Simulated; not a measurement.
A self-consistent single point of MnRh (P4mm, 2 atoms in the cell) with the unnamed code.

Method of the run: PBEsol, harder PAW files (source: dft) made with PBE (plane waves; the unnamed code).

The change in words: lattice scaled by 0.98; basis.ecutwfc: 30.9 Ry → 29 Ry; hamiltonian.pseudopotentials: {kind: paw} (the program's default PAW files) → {kind: paw, source: dft}. Reference geometry:
```xyz
2
Lattice="3.0366 0.0000 0.0000 0.0000 3.0366 0.0000 0.0000 0.0000 3.0366" Properties=species:S:1:pos:R:3 pbc="T T T"
Mn     0.0000     0.0000     0.0500
Rh     1.5183     1.5183     1.5183
```
Moments meant for the start (each program seeds them in its own way; μB, in the order of the atoms Mn Rh): 4.0 1.0.

Reference input (self-consistent single point, DFT, PBEsol, plane waves, default PAW files made with PBE): basis.ecutwfc = 30.9 Ry; kpoints.mp_grid.grid = 9 9 9; hamiltonian.xc = pbesol; hamiltonian.pseudopotentials = {kind: paw} (the program's default PAW files); magnetization.spin_polarized = true; scf.occupations.method = gaussian; scf.occupations.width = 0.0073 Ry. This run's input differs from it in these lines:

Unnamed-code input:
```diff
@@ -2,5 +2,5 @@
   lattice:
-    - [3.03657200, 0.00000000, 0.00000000]
-    - [0.00000000, 3.03657200, 0.00000000]
-    - [0.00000000, 0.00000000, 3.03657200]
+    - [2.97584100, 0.00000000, 0.00000000]
+    - [0.00000000, 2.97584100, 0.00000000]
+    - [0.00000000, 0.00000000, 2.97584100]
   atoms:
@@ -9,3 +9,3 @@
 basis:
-  ecutwfc: 30.9 Ry
+  ecutwfc: 29.0 Ry
 kpoints:
@@ -14,3 +14,3 @@
   xc: pbesol
-  pseudopotentials: { kind: paw }
+  pseudopotentials: { kind: paw, source: dft }
 magnetization:
```

Output, abridged:

```
SCF iter   1: F=—  HF=-10207.721981 eV  |F-HF|=—  |Δ(HF+E_count)|=         —  Δρ=8.42e-2 (↑8.42e-2 ↓5.26e-2)  dr2=2.86e0  dr2_m=5.15e-1  M=3.903 μB ∫|m|=3.910 μB  β_m=0.30  ethr=3.10e-3  ⟨swp⟩=5.0  Hψ=14638  notcnv=0
Mixer restart at iter 1: flushing history
all-band conjugate gradients solve this SCF's bands
preconditioner: auto → none
   [... lines left out ...]
SCF iter  10: F=—  HF=-10207.143888 eV  |F-HF|=—  |Δ(HF+E_count)|=   7.49e-9  Δρ=4.61e-6 (↑4.61e-6 ↓4.32e-6)  dr2=2.54e-8  dr2_m=4.29e-10  M=4.013 μB ∫|m|=4.055 μB  β_m=0.81  ethr=6.28e-10  ⟨swp⟩=1.7  Hψ=3986  notcnv=0  defer=234
SCF iter  11: F=-10207.143888 eV  HF=-10207.143888 eV  |F-HF|=2.71e-8  |Δ(HF+E_count)|=   4.37e-9  Δρ=4.74e-6 (↑3.95e-6 ↓4.74e-6)  dr2=2.81e-8  dr2_m=9.59e-11  M=4.013 μB ∫|m|=4.055 μB  ethr=7.95e-11  ⟨swp⟩=5.0  Hψ=11655  notcnv=0
SCF 1 converged in 11 iterations: F = -10207.143888 eV  dr2 = 2.81e-8
Magnetization: 4.0129 μB (18.0064 up, 13.9936 down)
Absolute magnetization: 4.0552 μB (∫|ρ↑−ρ↓|, with the PAW one-centre terms)
Spin contamination: 0.0908 ħ² per cell (⟨S²⟩ above its minimum at these occupations)
Per-site moments (μB) at R_I (Å): [(3.2809222583014077, 1.051535762271669), (0.590522856836419, 1.051535762271669)]
Free energy (F): -10207.143888 eV
Internal energy: -10207.133671 eV  (E = F + TS)
E sigma→0 (E₀):  -10207.138780 eV
Entropy (-TS):   -0.010217 eV (-5.109 meV/atom)
Fermi energy:    20.149371 eV
--- Forces (eV/Å), atoms counted from 1 ---
  atom   1  Mn     0.00000000     0.00000000    -0.32310718
  atom   2  Rh     0.00000000     0.00000000     0.32311662
--- Stress (GPa, compression-positive) ---
        1.975941       0.000000       0.000000
        0.000000       1.975941       0.000000
       -0.000000       0.000000       1.773777
  P = ⅓ Tr σ = 1.9086 GPa (19.086 kbar)
  The stress holds the Pulay correction. Without it, at fixed plane waves, as pw.x and ABINIT print it: P = -54.8750 GPa
```

The run converged in 11 iterations. Against the reference run the pressure goes from -8.87 to 1.91 GPa, the largest force goes from 0.283 to 0.323 eV/Å and the size of the net moment goes from 2.04 to 2.01 μB/atom.

The starting cell comes from a database of computed structures (which also holds hypothetical and non-ambient phases and stackings), without a prior relaxation at this level. Its lattice was rescaled by up to half a per cent. One atom was moved a little off its site on purpose. For this run, on top of that: lattice scaled by 0.98. The magnetic order is the one reached from the typed start; others were not searched systematically. The unnamed code's pressure includes its estimate of the finite-basis (Pulay) stress. Without the estimate this run gives -54.88 GPa. The cutoff lies below the one recommended for these files.
